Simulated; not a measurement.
The slab is Si(111) 1x1 surface, 6 top atoms, 3 bilayers, bottom bilayer H-capped and fixed, every top atom capped by H; cell 11.5 x 6.6 Å; two neighbouring H replaced by NH2; about 7 Å thick over the host's atoms, 18 atoms held. All values below come from PBE-D3(BJ) (plane waves to 420 eV, PAW). Sampling: 1x2x1 k points. Some slab states were started with spin and the others were run without it. Slab thickness, cell and mesh are as stated and are not converged limits. All energies are electronic energies at 0 K, without vibrations. Each state was relaxed from one prepared geometry.

One SiH2Cl2 a cell is brought to Si(111):H with two NH2. Relaxed result near the molecule:

```
atom    x (Å)   y (Å)   z (Å)
------  -----  ------  ------
H(29)   3.835  -0.055  10.969
N(46)   5.740   3.408  11.292
H(47)   4.824   3.427  11.740
H(50)   1.618   2.654  11.804
H(51)   2.216  -2.441  11.756
Si(a0)  3.953   1.047  13.919
Cl(a1)  3.733   2.991  14.566
Cl(a2)  2.104   0.268  13.429
H(a3)   4.484   0.247  15.051
H(a4)   4.817   1.042  12.718
```

**Question.** What is the adsorption energy against the free SiH2Cl2 and the slab before, and how much of it is dispersion?

**Answer.** -0.37 eV (negative: bound); the D3 term gives -0.35 eV of it. Its closest contacts to the rest of the cell: H(a4)...H(29) 2.29 Å, H(a4)...H(47) 2.58 Å, H(a4)...N(46) 2.91 Å.
